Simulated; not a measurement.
## Ga2O3: pressure series

Base system: Ga2O3 (space group C2/m, No. 12; a = 12.2547 Å, b = 3.0389 Å, c = 5.8078 Å, α = γ = 90.00°, β = 103.81°).

Cell and atoms are relaxed at each pressure.

The values are results of r2SCAN, no spin-orbit coupling, earlier PAW set, not measurements.

Candidates:
(a) pressure 30 GPa
(b) pressure 0.9 GPa
(c) pressure 4.5 GPa
(d) pressure 2.1 GPa
(e) pressure −2 GPa

Before the change:

Band gap: 3.03 eV

Question: Order them by band gap, lowest first.

Answer: (e) pressure −2 GPa (2.94 eV), (b) pressure 0.9 GPa (3.08 eV), (d) pressure 2.1 GPa (3.13 eV), (c) pressure 4.5 GPa (3.23 eV), (a) pressure 30 GPa (4.10 eV)

Load acts through the strain it causes; cell and atoms are relaxed under it. No phonon test of stability was made. The base is the β phase. At 30 GPa it has relaxed into a distinctly different, denser arrangement in the same space group, with a much shorter a axis and a longer c axis, so that gap doesn't simply continue the β phase's trend. No other phases were tried under pressure.
